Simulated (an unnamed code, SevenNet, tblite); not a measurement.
How well does each level of theory give the lattice parameter a of fluorite PbF₂ (high-temperature phase)?

Reference value: 5.94 Å (measured, temperature not stated, no zero-point or thermal correction; as tabulated in Cadelano and Cappellini (2011), arXiv:1107.5962).

Question: What do GFN2-xTB, SevenNet-0, LDA, PBE, PBE-D3(BJ), rVV10, r²SCAN, PBE0 give, and how far is each from the reference?

Answer: 
```csv
level (code),value (Å),difference (%)
GFN2-xTB (tblite),6.106,+2.79
SevenNet-0 (SevenNet),6.001,+1.03
LDA (unnamed code),5.812,-2.15
PBE (unnamed code),6.001,+1.03
PBE-D3(BJ) (unnamed code),5.963,+0.39
rVV10 (unnamed code),5.970,+0.51
r²SCAN (unnamed code),5.921,-0.32
PBE0 (unnamed code),5.949,+0.15
```

The reference's temperature isn't stated, so close values are not ranked against it. Off by more than 1.25 % (a bound picked here): GFN2-xTB (+2.79 %), LDA (-2.15 %).

The reference has no zero-point or thermal correction, while the calculations are for a static lattice, so the differences are not the levels' errors alone. A static lattice is as a rule a little smaller than the measured one.  Density-functional levels without +SOC have no spin–orbit coupling. PBE-D3(BJ): in the relaxed cell a distance lies near a switch of the dispersion term, which can move the lattice parameter. GFN2-xTB: the method was fitted mainly to molecules. GFN2-xTB: the run uses a supercell at the zone centre in place of a k mesh. Cutoffs and k meshes differ between the levels. The unnamed code's density-functional and Hartree–Fock values are scalar-relativistic unless marked +SOC, with PAW data made under PBE.

Machine-learned potentials (SevenNet-0) are trained on DFT data, which may include these solids.

Differences are worked out from the printed values.

The unnamed code is an electronic-structure program.
